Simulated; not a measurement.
## Effective masses and thermopower of ZnSe under load (space group P6_3mc)

Here is the system:

```xyz
4
Lattice="4.0218 0.0000 0.0000 -2.0109 3.4830 0.0000 0.0000 0.0000 6.6022" Properties=species:S:1:pos:R:3 pbc="T T T"
Zn     0.0000     2.3220     0.0021
Zn     2.0109     1.1610     3.3033
Se     0.0000     2.3220     2.4737
Se     2.0109     1.1610     5.7748
```

Computed with PBEsol with spin-orbit coupling, rigid bands (plane waves, PAW). Condition of this run: hydrostatic pressure -2 GPa (the target of the relaxation). How the cell was made: cell and atoms relaxed with PBEsol, then loaded as said.

```yaml
band_gap: 1.03 eV
electron conductivity mass (300 K, dilute): 0.101 (x), 0.101 (y), 0.091 (z) mₑ
hole conductivity mass (300 K, dilute): 0.71 (x), 0.71 (y), 1.21 (z) mₑ
effective density of states N_c (300 K): 7.3e17 cm⁻³
effective density of states N_v (300 K): 1.6e19 cm⁻³
density_of_states_mass_electrons: 0.095 mₑ
density_of_states_mass_holes: 0.73 mₑ
Seebeck coefficient, n-type 1e19 cm⁻³, 300 K: -63 μV/K
Seebeck coefficient, p-type 1e19 cm⁻³, 300 K: 294 μV/K
best p-type power factor at 300 K for τ = 10 fs (best axis; densities from 1e16 to 1e21 cm⁻³ tried, whether or not they can be reached): 5.6 μW/(cm·K²) at 1e20 cm⁻³
```

Rigid bands; masses and Seebeck coefficients take one relaxation time τ for all states and one kind of carrier; polarons and phonon drag are left out.

ZnSe under load (space group P6_3mc) is not the form stable at room temperature and pressure; it is a metastable, high-pressure, high- or low-temperature or hypothetical form.
